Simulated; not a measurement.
How the formation enthalpy of Li2ZrO3 (C2/c, No. 15) moves with the method

No measured value is used here.

| level (code) | value (eV/atom) |
|---|---|
| LDA | -3.039 |
| PBE | -2.733 |
| PBE-D3(BJ) | -2.828 |
| r²SCAN | -2.960 |
| r²SCAN-D4 | -2.998 |

Each level is taken at its own relaxed cell. The program's density-functional and Hartree–Fock values are scalar-relativistic unless marked +SOC, with PAW data made under PBE.

The program is an electronic-structure code.
